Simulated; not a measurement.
Cd under a change: Ag on a Cd site

Consider a 14-atom supercell of Cd in the hcp (Mg type) structure (space group P6_3/mmc, No. 194; a = 3.0161 Å, c = 5.8191 Å) at its relaxed geometry.

Now apply this change: one Cd atom is replaced by Ag, atoms relaxed at fixed cell.

All numbers come from PBE/PAW, no spin-orbit coupling. k-mesh 7×5×5 (Γ-centred); smearing 0.05 eV (Fermi–Dirac).

The pressure goes from zero to -0.8 GPa and the energy gained by relaxation amounts to 0.06 eV. The largest displacement of a host atom from its site in the perfect cell amounts to 0.33 Å and the mean distance from the defect site to its nearest host atoms decreases by 1.2 pm, from 302 pm to 300 pm.

The cell is small, so the values are those of an ordered compound at a high defect concentration; dilute-limit values will differ. The Ag atom started on the ideal lattice site. The supercell with Ag has no symmetry (P1), so none constrained the relaxation. The defect cell is not spin-polarised.
